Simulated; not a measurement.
cubic perovskite KTaO3, (001) cell, strained to SrTiO3 +3.0% (untilted and non-polar, as the cell's symmetry holds it, where a distortion can lie lower; held in plane at the lattice of SrTiO3 strained by +3 %): strain +0.74 and +0.74 % in plane, -0.28 % along the normal after relaxing.

```xyz
5
Lattice="4.0546 0.0000 0.0000 0.0000 4.0546 0.0000 0.0000 0.0000 4.0135" Properties=species:S:1:pos:R:3 pbc="T T T"
K      0.0000     0.0000     0.0000
O      2.0273     2.0273     0.0000
Ta     2.0273     2.0273     2.0067
O      2.0273     0.0000     2.0067
O      0.0000     2.0273     2.0067
```

Methods: PBE (plane waves to 420 eV, PAW); r2SCAN (plane waves to 500 eV, PAW); HSE06 (plane waves to 420 eV, PAW). Geometries and values that name no level are of the first. Spin–orbit coupling is left out; the runs are not spin-polarised; PBE gaps are too small against experiment. Its k-point mesh 8×8×8, Fermi–Dirac width 0.01 eV. HSE06 ran on meshes of its own (5×5×5); its edges and gaps are taken over the mesh and over extra points off it, mostly where PBE has its edges.

All levels ran on one geometry.

```
level    mesh  gap (eV)  valence edge over the mean potential (eV)  conduction edge (eV)
------  -----  --------  -----------------------------------------  --------------------
PBE     8×8×8      2.11                                       3.66                  5.77
r2SCAN  8×8×8      2.50                                       3.27                  5.78
HSE06   5×5×5         ?                                          ?                     ?
```

### Question
Some entries are withheld; supply them.

### Answer

- HSE06, gap (eV): 3.41
- HSE06, valence edge over the mean potential (eV): 2.56
- HSE06, conduction edge (eV): 5.97
